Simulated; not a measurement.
Base system: TiC in the rock salt structure (space group Fm-3m, No. 225; relaxed with 0.1 eV smearing).

```xyz
2
Lattice="0.0000 2.1643 2.1643 2.1643 0.0000 2.1643 2.1643 2.1643 0.0000" Properties=species:S:1:pos:R:3 pbc="T T T"
C      0.0000     0.0000     0.0000
Ti     2.1643     2.1643     2.1643
```

Cartesian axes are those of the cell as printed.

The values are results of plane-wave PAW DFT at the r2SCAN level (unnamed code 500 eV), no spin-orbit coupling, earlier PAW set, not measurements.

Strains are applied to the cell and any free atomic positions relax. Under uniaxial strain the other cell strains are held at zero.

One change was made to it. Results:

The pressure (mean of the normal stresses, compression positive) goes from zero to 20.3 GPa; the energy rises by 75 meV/atom.

Question: Name the change that was made.
(A) isotropic strain +3.02 %
(B) isotropic strain −1.19 %
(C) uniaxial strain ε_yy = −5.97 %

Answer: C, uniaxial strain ε_yy = −5.97 %. For comparison, the energy relative to the base in the other runs: isotropic strain −1.19 % gives +11 meV/atom; isotropic strain +3.02 % gives +62 meV/atom.

Stability against distortions was not tested. All final runs are without spin polarisation.
